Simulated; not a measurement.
Effect of tensor shear ε_xz = +1.71 % on ZrB2

Consider ZrB2 (space group P6/mmm, No. 191; a = 3.1714 Å, c = 3.5418 Å; relaxed with 0.1 eV smearing). Axes: x lies along a and z along c of the hexagonal cell.

Now apply this change: tensor shear ε_xz = +1.71 % (engineering shear γ = 0.0342); the atoms relax in the strained cell.

The values are results of PBE, scalar-relativistic without spin-orbit coupling, not measurements. Settings: 21×21×16 k-points, 0.1 eV Fermi–Dirac smearing.

The volume per atom stays 10.28 Å³ and the space group goes from P6/mmm (No. 191) to C2/m (No. 12). The shortest interatomic distance stays 3.460 bohr and the energy goes up by 9.4 meV/atom. The pressure (mean of the normal stresses, compression positive) goes from zero to 0.4 GPa and the band gap remains zero. The stress (xx, yy, zz, yz, xz, xy; compression positive) comes out as (0.4, 0.1, 0.5, 0.0, -8.6, 0.0) GPa.

Cost of the whole job for the changed cell (relaxation, final SCF and bands): about 120 core-seconds (a rough figure).

Stability against distortions was not tested. The final runs are not spin-polarised.
